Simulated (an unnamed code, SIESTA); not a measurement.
An unnamed-code input for a self-consistent single point of CrO₂ (P4_2/mnm, 6 atoms in the cell) (DFT, PBE, plane waves, PAW files):

Unnamed-code input:
```yaml
crystal:
  lattice:
    - [4.453282, 0.000000, 0.000000]
    - [0.000000, 4.453282, 0.000000]
    - [0.000000, 0.000000, 2.943029]
  atoms:
    - { symbol: Cr, position_ang: [0.000000, 0.000000, 1.471515], spin: 3.0 }
    - { symbol: Cr, position_ang: [2.226641, 2.226641, 0.000000], spin: 3.0 }
    - { symbol: O, position_ang: [0.878454, 0.878454, 0.000000] }
    - { symbol: O, position_ang: [3.574828, 3.574828, 0.000000] }
    - { symbol: O, position_ang: [1.348187, 3.105095, 1.471515] }
    - { symbol: O, position_ang: [3.105095, 1.348187, 1.471515] }
basis:
  ecutwfc: 420.0 eV
kpoints:
  mp_grid: { grid: [5, 5, 7] }
hamiltonian:
  xc: pbe
  pseudopotentials: { paw: { folder: ./paw }, kind: paw }
magnetization:
  spin_polarized: true
scf:
  occupations: { method: gaussian, width: 0.272 eV }
output:
  forces: true
  eigenvalues: true
  stress: true
```

Question: Translate this input to SIESTA.

Answer: One input that does it (others would too):

```
# files in the folder: Cr.psml O.psml (PseudoDojo PBE standard)
SystemName  CrO2
SystemLabel siesta

NumberOfAtoms                6
NumberOfSpecies              2
%block ChemicalSpeciesLabel
  1 24 Cr
  2 8 O
%endblock ChemicalSpeciesLabel
LatticeConstant              1.0 Bohr
%block LatticeVectors
     8.415483336    0.000000000    0.000000000
     0.000000000    8.415483336    0.000000000
     0.000000000    0.000000000    5.561518787
%endblock LatticeVectors
AtomicCoordinatesFormat      Bohr
%block AtomicCoordinatesAndAtomicSpecies
     0.000000000    0.000000000    2.780759393  1
     4.207741668    4.207741668    0.000000000  1
     1.660038243    1.660038243    0.000000000  2
     6.755445093    6.755445093    0.000000000  2
     2.547703425    5.867779911    2.780759393  2
     5.867779911    2.547703425    2.780759393  2
%endblock AtomicCoordinatesAndAtomicSpecies

XC.functional                GGA
XC.authors                   PBE
PAO.BasisSize                TZP
PAO.EnergyShift              0.01 Ry
MeshCutoff                   350 Ry
%block kgrid.MonkhorstPack
    5   0   0  0.0
    0   5   0  0.0
    0   0   7  0.0
%endblock kgrid.MonkhorstPack
OccupationFunction           MP
OccupationMPOrder            0
ElectronicTemperature        272.0 meV
Spin                         polarized
%block DM.InitSpin
  1 +3.00
  2 +3.00
  3 +0.00
  4 +0.00
  5 +0.00
  6 +0.00
%endblock DM.InitSpin

MaxSCFIterations             150
SCF.Mixer.Method             Pulay
SCF.Mixer.Weight             0.1
SCF.Mixer.History            8
SCF.DM.Tolerance             1.0E-04
Diag.ParallelOverK           true
WriteForces                  true
Charge.Mulliken              end
```

Basis settings and potentials, where a program has them, do not carry over. This input uses DFT, GGA PBE, numerical atomic orbitals TZP, PseudoDojo PBE standard norm-conserving potentials (rewritten from UPF to PSML).

The starting cell comes from a database of computed structures (which also holds hypothetical and non-ambient phases and stackings), without a prior relaxation at this level. Its lattice was rescaled by a random factor within 2.5 % of one.
